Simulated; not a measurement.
A periodic model of molten Al28O42C: The frame is taken from the liquid, at a set temperature of 3000 K (mean kinetic temperature of the stretch 3067 K), run with the CHGNet potential and a short-range wall. O atoms were pushed apart under 1.9 Å during the dynamics, to hinder bonds among them. The volume is set by the preparation, not predicted. It is a model cell: composition and starting density were chosen by hand, and all elements were melted together. Levels lie close to the Fermi energy in this frame, and no moments were tried. The stretch lasted under a few ps.

```xyz
71
Lattice="9.1797 0.0000 0.0000 0.0000 9.1797 0.0000 0.0000 0.0000 9.1797" Properties=species:S:1:pos:R:3 pbc="T T T"
Al     3.2344     6.9269     7.3396
Al     7.4161     6.7801     4.1294
Al     5.6838     4.7834     4.3911
Al     6.6749     0.5104     3.6633
Al     2.1461     5.0138     5.8959
Al     6.3104     5.7544     8.4358
Al     1.8293     9.1213     5.9763
Al     3.7598     1.9214     4.8360
Al     7.0247     2.5433     4.9289
Al     4.6808     0.1787     6.7482
Al     3.9497     7.1282     4.2105
Al     2.3756     4.6289     2.7665
Al     0.3959     7.0064     8.1125
Al     0.7700     2.4663     4.9543
Al     3.2204     2.6487     7.5121
Al     2.2887     2.2958     1.0511
Al     0.8392     6.6434     3.9508
Al     2.3055     0.3618     2.9864
Al     5.4083     3.5745     1.4299
Al     7.8188     0.8252     6.9995
Al     5.6577     7.7205     8.4759
Al     2.2745     7.5863     1.1574
Al     0.3487     3.3750     8.3584
Al     6.3778     2.6827     8.4165
Al     5.1900     0.4332     1.7493
Al     8.3981     5.6889     1.0593
Al     8.4153     5.1829     6.4793
Al     8.7407     2.3113     2.1000
O      5.6683     4.2638     8.5876
O      2.0948     2.9667     8.7125
O      1.1889     1.6066     2.3822
O      8.8122     9.0308     8.1025
O      1.4068     7.9473     7.1476
O      9.0702     1.1663     5.8896
O      2.0792     6.1126     2.0019
O      2.4630     1.0339     4.7673
O      3.4641     3.4812     1.9572
O      7.8974     1.8860     3.4894
O      8.5776     3.7660     0.6317
O      8.5890     1.0640     0.8530
O      3.7262     7.9950     2.7809
O      0.6184     5.3900     4.8801
O      5.6390     6.4395     4.3536
O      2.1757     5.6341     7.4845
O      5.9427     2.0819     1.0104
O      1.3421     8.2626     3.8577
O      5.2236     1.8915     6.9594
O      3.4201     0.6665     1.2236
O      7.7095     4.2190     5.0854
O      6.5236     0.8264     5.3913
O      5.0159     3.4011     4.9077
O      6.2462     7.0080     0.8396
O      7.1533     8.1583     3.3195
O      2.8698     0.7533     7.0950
O      0.4500     4.1913     6.9446
O      7.9718     5.9585     7.7354
O      3.0486     5.5826     4.1962
O      7.8684     2.5637     7.5930
O      6.5351     8.8107     7.5215
O      0.5259     6.7495     0.4583
O      1.4495     0.4134     0.0106
O      8.7011     5.9258     2.8113
O      3.5090     7.5882     5.7337
O      5.2055     6.5061     7.4322
O      4.8515     1.2583     3.5787
O      3.5047     7.4693     8.9558
O      1.0324     3.4458     3.4870
O      8.2246     6.8141     5.5894
O      2.7676     3.1823     5.7537
O      6.1565     4.4998     2.8203
C      0.1425     0.5108     9.0997
```

All values below come from PBE, scalar-relativistic without spin-orbit coupling (plane waves to 420 eV, PAW). Sampling: the zone centre alone; Fermi-Dirac width 0.1 eV; no spin polarisation. One k-point is coarse where levels lie close to the Fermi energy, as here: forces can move by some tenths of an eV/Å on a denser mesh.

**Question.** What static pressure (without the ions' kinetic part) does the frame have on this sampling and cutoff?

**Answer.** 12.76 GPa

**Question.** Give the DFT forces beside those of the CHGNet potential, and the mean absolute difference of the components.

**Answer.** 
```tsv
atom	Fx	Fy	Fz	Fx CHGNet	Fy CHGNet	Fz CHGNet
Al1	0.77	1.58	1.42	0.51	1.56	1.15
Al2	-0.45	-1.79	-1.18	-0.27	-2.21	-0.81
Al3	0.77	-0.28	-0.27	1.48	-0.32	-0.29
Al4	-0.43	-0.73	0.66	-0.75	-0.31	1.30
Al5	-2.10	-1.66	-3.33	-2.17	-1.49	-2.98
Al6	2.68	-1.77	1.80	3.12	-3.19	1.64
Al7	-1.80	-1.90	-0.34	-1.90	-1.68	0.25
Al8	7.68	6.09	-0.08	7.42	5.66	0.23
Al9	-1.90	2.31	0.90	-1.45	2.55	0.97
Al10	1.26	0.95	0.11	1.45	0.93	0.34
Al11	1.90	-2.14	-2.14	2.10	-2.00	-1.85
Al12	-0.46	-0.36	1.68	-0.73	-0.36	1.19
Al13	-1.06	1.58	-7.05	-0.76	1.56	-6.72
Al14	0.83	0.83	-0.41	0.83	0.93	0.08
Al15	2.58	-2.46	-3.33	2.33	-2.41	-3.36
Al16	2.67	-3.91	3.46	1.97	-3.81	3.22
Al17	-0.79	2.01	-4.35	-0.82	0.98	-3.89
Al18	1.26	-1.81	-0.12	1.02	-1.22	-0.24
Al19	-2.40	4.71	3.86	-2.20	4.82	3.74
Al20	-2.30	-1.74	-1.31	-2.25	-1.36	-0.80
Al21	-2.44	6.21	4.63	-2.90	7.17	4.06
Al22	2.49	-0.51	-1.26	1.87	-0.38	-1.28
Al23	-1.23	-1.55	1.22	-0.93	-1.38	1.10
Al24	-2.32	-1.62	-0.50	-1.91	-1.56	-0.77
Al25	-3.11	-0.34	-0.60	-3.15	0.41	-0.19
Al26	0.09	0.34	3.29	0.19	0.02	2.92
Al27	0.53	-0.90	-12.20	0.23	-1.01	-11.45
Al28	2.17	1.84	-0.92	2.29	1.52	-0.71
O29	-1.08	-3.77	2.39	-0.86	-3.53	2.25
O30	-2.15	1.46	-0.30	-2.45	1.41	-0.28
O31	1.57	-1.87	-1.77	1.48	-1.30	-1.32
O32	-1.20	0.14	1.80	-1.74	-0.23	1.09
O33	1.13	-1.27	-1.45	0.88	-1.60	-1.37
O34	4.00	1.15	-2.25	3.65	0.72	-2.27
O35	-0.05	-1.08	0.89	-0.06	-0.71	0.84
O36	-5.07	-2.18	-3.45	-4.83	-2.13	-3.35
O37	0.45	-0.35	-1.31	0.60	-0.19	-1.29
O38	-1.72	-0.14	0.90	-1.58	-0.54	0.89
O39	0.42	0.79	1.80	0.61	0.75	1.28
O40	-1.06	-0.98	-2.41	-0.80	-0.86	-1.97
O41	-0.99	2.22	-1.32	-0.92	1.96	-1.13
O42	3.89	-3.92	5.36	4.22	-2.83	5.03
O43	-0.56	1.56	1.14	-1.03	1.86	1.10
O44	0.75	-1.10	0.30	0.03	-1.07	0.50
O45	1.22	-1.62	-2.51	0.94	-2.34	-2.11
O46	-0.11	0.97	0.69	0.07	0.90	0.76
O47	-1.71	1.99	3.60	-1.58	1.63	3.35
O48	-0.56	2.11	1.35	-0.24	1.72	1.25
O49	-2.96	-1.67	1.06	-3.15	-2.20	1.09
O50	1.76	1.05	0.55	1.49	0.71	0.01
O51	0.21	-3.27	1.24	-0.20	-3.21	1.36
O52	1.47	-2.31	-3.39	1.06	-1.69	-3.70
O53	0.41	2.30	-1.79	0.33	2.63	-1.85
O54	2.90	2.32	0.86	3.11	2.11	0.49
O55	2.45	-2.21	-0.76	2.88	-2.04	-0.75
O56	-2.08	3.24	8.47	-1.96	3.49	8.65
O57	0.28	-1.31	1.62	0.24	-1.20	1.58
O58	0.20	-1.18	0.59	0.21	-0.90	0.67
O59	-1.54	1.16	-0.19	-1.45	1.02	-0.11
O60	-0.29	0.11	4.21	-0.28	-0.06	4.25
O61	-2.87	0.53	1.05	-2.61	0.88	1.72
O62	-1.61	1.35	0.02	-1.32	1.69	-0.48
O63	-0.47	2.77	2.29	-0.42	2.53	1.91
O64	-1.50	-1.05	-2.49	-1.78	-0.90	-2.67
O65	0.74	-1.01	-1.51	0.97	-1.16	-1.55
O66	0.14	0.89	1.25	0.27	0.94	1.23
O67	0.32	1.39	0.32	0.49	1.09	0.09
O68	-0.18	1.31	0.82	-0.01	1.09	0.36
O69	-2.13	1.19	2.03	-1.99	1.00	1.44
O70	-0.08	-2.07	-5.01	-0.29	-2.09	-5.10
C71	2.79	-0.62	1.68	3.41	-0.73	1.26
```
(forces in eV/Å)
Mean absolute difference 0.265 eV/Å against an r.m.s. DFT component of 2.35 eV/Å.
